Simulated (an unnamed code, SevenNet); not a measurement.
For MoSi2 (P6₂22, No. 180, 9 atoms in the cell; start mp-8938; a measured phase of this formula has another space group), the machine-learned potential SevenNet-l3i5 (trained on PBE and PBE+U data) gives:

```
Item                                    Result
------------------------------  --------------
equilibrium lattice constant a         4.618 Å
c axis length                          6.608 Å
formation enthalpy              -0.480 eV/atom
```

Task: What does LDA (PAW; the unnamed code) give for the same quantities?

Result: 
- lattice constant a: 4.550 Å (decreases by 1.5 %)
- lattice parameter c: 6.531 Å (decreases by 1.2 %)
- formation enthalpy: -0.562 eV/atom (moves by -0.082 eV/atom)

Changes are worked out from the printed values.

Unless a cell is named, each level is at its own relaxed cell (SevenNet-l3i5 13.56, LDA 13.01 Å³/atom).

Caveats: the relaxation could not lower the start's symmetry, so the cell can be a saddle point above a distorted one (SevenNet-l3i5, LDA). The unnamed code's density-functional and Hartree–Fock values are scalar-relativistic unless marked +SOC, with PAW data made under PBE.

A start named mp-… is a Materials Project structure, which need not be a measured phase.
